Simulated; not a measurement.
Structure of amorphous In18Ga18Zn18O70 (periodic cell):

```
CELL_PARAMETERS angstrom
     11.72355    -0.09887    -0.24494
     -0.09887    11.59860    -0.11314
     -0.24494    -0.11314    11.61475
ATOMIC_POSITIONS crystal
  In 0.51189 0.30587 0.37078
  In 0.66036 0.66738 0.94980
  In 0.24175 0.63951 0.06063
  In 0.52600 0.80892 0.66207
  In 0.27587 0.42275 0.56281
  In 0.79370 0.61269 0.68346
  In 0.49251 0.87238 0.07476
  In 0.50965 0.57894 0.48443
  In 0.77418 0.73476 0.20070
  In 0.80229 0.99357 0.10456
  In 0.58707 0.89064 0.35741
  In 0.20689 0.67663 0.55859
  In 0.99016 0.32788 0.76620
  In 0.09274 0.59180 0.80551
  In 0.19436 0.91661 0.04729
  In 0.08523 0.10173 0.15492
  In 0.20342 0.92609 0.74530
  In 0.13313 0.95969 0.46235
  Ga 0.65461 0.37064 0.12976
  Ga 0.75326 0.47456 0.37166
  Ga 0.97305 0.48358 0.55845
  Ga 0.70293 0.15889 0.32035
  Ga 0.93271 0.84551 0.70417
  Ga 0.03149 0.25261 0.44180
  Ga 0.77459 0.29966 0.57426
  Ga 0.95995 0.55623 0.07831
  Ga 0.34889 0.72821 0.83796
  Ga 0.72855 0.96024 0.84746
  Ga 0.30404 0.15947 0.98211
  Ga 0.12623 0.36724 0.01934
  Ga 0.40599 0.04639 0.53475
  Ga 0.35795 0.04324 0.26104
  Ga 0.68415 0.38044 0.83253
  Ga 0.88008 0.74547 0.44138
  Ga 0.52566 0.60492 0.22363
  Ga 0.05670 0.55279 0.35583
  Zn 0.03972 0.79336 0.22992
  Zn 0.48988 0.30179 0.67097
  Zn 0.45575 0.02925 0.79731
  Zn 0.52635 0.55966 0.73968
  Zn 0.00496 0.05436 0.88358
  Zn 0.94498 0.08556 0.63497
  Zn 0.25028 0.22601 0.34962
  Zn 0.34499 0.41535 0.85254
  Zn 0.22302 0.17983 0.70357
  Zn 0.91469 0.76900 0.96120
  Zn 0.82187 0.21611 0.96576
  Zn 0.39453 0.37635 0.10730
  Zn 0.64909 0.06639 0.59782
  Zn 0.93170 0.33445 0.22265
  Zn 0.87928 0.99235 0.37353
  Zn 0.31766 0.76897 0.30558
  Zn 0.28482 0.48485 0.27214
  Zn 0.56872 0.11183 0.06621
  O  0.83341 0.77112 0.59167
  O  0.21075 0.53901 0.40359
  O  0.13528 0.51395 0.62581
  O  0.37866 0.86940 0.74817
  O  0.51234 0.41562 0.80909
  O  0.18444 0.27570 0.48998
  O  0.80000 0.48134 0.53227
  O  0.05528 0.23674 0.27398
  O  0.45103 0.39267 0.51621
  O  0.59837 0.71419 0.11899
  O  0.49108 0.12617 0.65354
  O  0.94121 0.50706 0.71900
  O  0.83476 0.30656 0.83355
  O  0.80636 0.62809 0.34274
  O  0.72110 0.07670 0.96166
  O  0.87461 0.97749 0.77955
  O  0.53245 0.70922 0.35737
  O  0.33191 0.79919 0.99114
  O  0.63298 0.96343 0.17036
  O  0.64190 0.05546 0.42040
  O  0.99740 0.09108 0.46729
  O  0.16257 0.21348 0.03292
  O  0.90836 0.84481 0.12381
  O  0.76966 0.85236 0.35269
  O  0.66061 0.33550 0.67387
  O  0.37426 0.60287 0.59960
  O  0.00662 0.63906 0.48528
  O  0.61356 0.65117 0.62300
  O  0.53512 0.47556 0.11718
  O  0.05221 0.91901 0.63158
  O  0.37961 0.09401 0.11342
  O  0.81977 0.62759 0.05448
  O  0.62902 0.94944 0.72170
  O  0.83401 0.10625 0.25504
  O  0.25591 0.03890 0.59072
  O  0.42108 0.89696 0.24981
  O  0.70334 0.29535 0.41778
  O  0.05801 0.15711 0.75310
  O  0.29157 0.08189 0.83819
  O  0.51049 0.99780 0.95061
  O  0.58768 0.48763 0.34461
  O  0.71038 0.54583 0.82786
  O  0.19053 0.78244 0.17280
  O  0.97976 0.41592 0.38994
  O  0.06235 0.63749 0.98499
  O  0.35707 0.33300 0.26998
  O  0.36444 0.62599 0.21352
  O  0.01933 0.61857 0.21952
  O  0.23513 0.80789 0.44311
  O  0.19865 0.73206 0.73965
  O  0.38280 0.29507 0.96611
  O  0.97992 0.39813 0.07339
  O  0.51195 0.70450 0.83454
  O  0.41251 0.13426 0.39460
  O  0.09645 0.91367 0.88962
  O  0.93888 0.10602 0.03118
  O  0.12234 0.40952 0.86567
  O  0.95102 0.31320 0.57867
  O  0.48400 0.90709 0.51311
  O  0.78397 0.40809 0.22357
  O  0.68171 0.31578 0.98583
  O  0.29453 0.58033 0.88954
  O  0.60075 0.22812 0.20373
  O  0.23100 0.46003 0.10609
  O  0.20714 0.05456 0.31253
  O  0.31403 0.31968 0.70727
  O  0.79434 0.14172 0.59918
  O  0.99127 0.85787 0.37723
  O  0.74648 0.83003 0.93884
  O  0.93229 0.72114 0.80065
```

The numbers are results of PBE, scalar-relativistic without spin-orbit coupling (plane waves to 420 eV, PAW), not measurements. Neutral PBE cell, which sets pressure and energy: sampling: a 2×2×2 Γ-centred mesh (the geometry was relaxed on the zone centre alone); Fermi-Dirac width 0.02 eV; no spin polarisation. The usual formal charges leave 4 electrons over, so the level spacing at the Fermi energy parts defect or band states and needn't be the band gap.

Preparation: random packing, a CHGNet melt and quench, and a DFT relaxation. O atoms were pushed apart under 1.9 Å during the dynamics, to hinder bonds among them. The hot cell started wider than the set density and was brought back towards it in steps. It is the lowest in DFT energy of 4 quenches. It is a model cell: composition and starting density were chosen by hand, and all elements were melted together. No dispersion term was used. Its density started from a set value of 5.91 and ended at 5.91 g/cm³. The quench (nominally 84 K/ps over its main leg) was far faster than any real one, so the model tends to hold more defects than a real film. Values belong to this one cell and scatter from quench to quench. The volume was held where the preparation left it and the shape relaxed.

**Question.** Give the pressure, the energy against reference phases and the spacing of the highest filled and lowest empty levels.

**Answer.** 
Pressure on a 2×2×2 Γ-centred mesh: 13.7 kbar
Largest force and stress component on that mesh (the relaxation ran on the zone centre alone): 0.15 eV/Å and 1.4 GPa
Energy relative to spinel ZnGa2O4 + bixbyite In2O3 + wurtzite ZnO + tetragonal indium (lowest mix at this level among the phases computed, not always the ambient ones): 0.161 eV/atom
Level spacing at the Fermi energy on a 2×2×2 Γ-centred mesh (PBE): within the smearing (under twice its width)

**Question.** At PBE and the zone centre, how localised are the states just below and above the Fermi level (participation number: the atoms over which a state spreads)?

**Answer.** The highest filled state is spread over 32.5 atoms' worth, largest on In15, with weights by element (charge in smoothed Voronoi cells) O 0.54, In 0.31, Zn 0.08. The lowest empty state is spread over 27.3 atoms' worth, largest on In16, with weights by element (charge in smoothed Voronoi cells) O 0.54, In 0.31, Zn 0.08.

The spare electrons fill defect levels or the bottom of the conduction band, and the levels at the Fermi energy are partly filled.

Cut-offs for bonds: In-In 3.12 Å, In-Ga 2.90 Å, In-Zn 2.90 Å, In-O 2.64 Å, Ga-Ga 2.68 Å, Ga-Zn 2.68 Å, Ga-O 2.36 Å, Zn-Zn 2.68 Å, Zn-O 2.54 Å, O-O 1.58 Å. Two cations that share two anions don't count as bonded, nor two that share one unless they lie closer than In-In 3.04 Å, In-Ga 2.82 Å, In-Zn 2.82 Å, Ga-Ga 2.61 Å, Ga-Zn 2.61 Å, Zn-Zn 2.61 Å.
